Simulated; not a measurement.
Results of LDA (PAW) for NiAs-type NiAs.

Run with plane-wave cutoff 520 eV, 18×18×12 k mesh (along the axes of the cell as run), Fermi–Dirac smearing 0.05 eV, no spin polarisation, scalar-relativistic PAW data made under PBE.

A third-order Birch–Murnaghan fit to the energies gives V0 = 13.493 Å³/atom, B0 = 166 GPa, B′ = 4.8.

```csv
V (Å³/atom),P (GPa)
12.953,(withheld)
13.223,(withheld)
13.493,0.00
13.762,(withheld)
14.032,(withheld)
```

Estimate the withheld pressures from this fit; the answers are the runs' own values.


- 12.953, P (GPa): 7.48
- 13.223, P (GPa): 3.52
- 13.762, P (GPa): -3.13
- 14.032, P (GPa): -5.92

The formula P = (3/2) B0 (x^(7/3) − x^(5/3)) [1 + (3/4)(B′ − 4)(x^(2/3) − 1)] with x = V0/V meets the computed pressures within 0.01 GPa when these rounded values are put in.

Shape and atoms are relaxed at each volume.

Note: the bulk modulus comes from volumes at which shape and atoms were relaxed.

Static lattice: no zero-point or thermal effects.
